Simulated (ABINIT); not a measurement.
A self-consistent single point of CaMg2Bi2 (P-3m1, 5 atoms in the cell) with ABINIT.

Level of theory: PBEsol, PAW (JTH v2.0 PBE PAW, files made for PBE) (plane waves; ABINIT).

```yaml
crystal:
  lattice:
    - [4.75638, 0.00000, 0.00000]
    - [-2.37819, 4.11914, 0.00000]
    - [0.00000, 0.00000, 7.72088]
  atoms:
    - { symbol: Ca, position: [0.00000, 0.00000, 0.00000] }
    - { symbol: Mg, position: [0.66667, 0.33333, 0.37234] }
    - { symbol: Mg, position: [0.33333, 0.66667, 0.62766] }
    - { symbol: Bi, position: [0.33333, 0.66667, 0.24182] }
    - { symbol: Bi, position: [0.66667, 0.33333, 0.75818] }
```

Reference input (self-consistent single point, DFT, PBEsol, plane waves, PAW (JTH v2.0 PBE PAW, files made for PBE)): pseudos = [Ca.GGA_PBE-JTH.xml, Mg.GGA_PBE-JTH.xml, Bi.GGA_PBE-JTH.xml]; ecut = 20 Ha; pawecutdg = 40 Ha; ixc = -116133; occopt = 7; tsmear = 0.05 eV; ngkpt = 6 6 3; nshiftk = 1; shiftk = 0 0 0; potentials = JTH v2.0 PBE PAW; nband = 39; kptopt = 1. This run's input differs from it in these lines:

```diff
@@ -25,3 +25,3 @@
 kptopt 1
-ngkpt 6 6 3
+ngkpt 3 3 2
 nshiftk 1
```

Output (repeated stretches shortened):

```
--- !BeginCycle
solver: {iscf: 17, nstep: 80, nline: 4, wfoptalg: 10, }
tolerances: {tolvrs: 1.00E-10, }
...

     iter   Etot(hartree)      deltaE(h)  residm     nres2
 ETOT  1  -304.28736383020    -3.043E+02 2.281E+00 8.644E+00
 ETOT  2  -308.37337955353    -4.086E+00 8.882E-02 7.981E+00
 ETOT  3  -308.35777122013     1.561E-02 3.488E-02 2.773E+00
 ETOT  4  -308.34574890886     1.202E-02 5.849E-03 7.410E-02
 ETOT  5  -308.34571784535     3.106E-05 4.306E-03 2.305E-02
   [... 7 lines left out ...]
 ETOT 13  -308.34579827744    -4.919E-10 2.559E-03 5.900E-09
 ETOT 14  -308.34579827748    -3.820E-11 2.558E-03 1.436E-09
 ETOT 15  -308.34579827749    -5.741E-12 1.085E-03 2.476E-10
 ETOT 16  -308.34579827748     6.480E-12 6.659E-04 2.591E-11
 At SCF step   16       nres2   =  2.59E-11 < tolvrs=  1.00E-10 =>converged.

 Cartesian components of stress tensor (hartree/bohr^3)
  sigma(1 1)=  1.58603130E-05  sigma(3 2)=  0.00000000E+00
  sigma(2 2)=  1.58603134E-05  sigma(3 1)=  0.00000000E+00
  sigma(3 3)=  5.89051622E-05  sigma(2 1)=  1.72319750E-13

 ----iterations are completed or convergence reached----

 reduced coordinates (array xred) for    5 atoms
       0.000000000000      0.000000000000      0.000000000000
       0.666666666667      0.333333333333      0.372340000556
       0.333333333333      0.666666666667      0.627659999444
       0.333333333333      0.666666666667      0.241820001128
       0.666666666667      0.333333333333      0.758179998872
 cartesian forces (eV/Angstrom) at end:
    1      0.00000000000000     0.00000000000000    -0.00000000000000
   [... lines left out ...]
 Fermi (or HOMO) energy (eV) =   5.23613   Average Vxc (eV)=  -8.50015
   [... lines left out ...]
'-kT*entropy'       : -2.33847235389034E-12
total_energy        : -3.08345802742040E+02
total_energy_eV     : -8.39051600003350E+03
...

-Cartesian components of stress tensor (GPa)         [Pressure= -8.8877E-01 GPa]
- sigma(1 1)=  4.66626439E-01  sigma(3 2)=  0.00000000E+00
- sigma(2 2)=  4.66626452E-01  sigma(3 1)=  0.00000000E+00
- sigma(3 3)=  1.73304941E+00  sigma(2 1)=  5.06982123E-09

 Calculation completed.
```

The run converged in 16 iterations. That is self-consistency only: the 3 3 2 mesh is too coarse for forces and stress. With the reference's 6 6 3 mesh, the largest force is 0.115 eV/Å instead of 0.166, and sigma(1 1) is 0.98 GPa instead of 0.47. 

The starting cell comes from a database of computed structures (which also holds hypothetical and non-ambient phases and stackings), without a prior relaxation at this level. Its lattice was rescaled by a random factor within 2.5 % of one. The potentials were made for another functional than the one used.

These are the values that this program gave, and no reference: the one-centre exchange-correlation terms come from a truncated expansion.

Cost on one core of a shared machine: roughly 40 s.
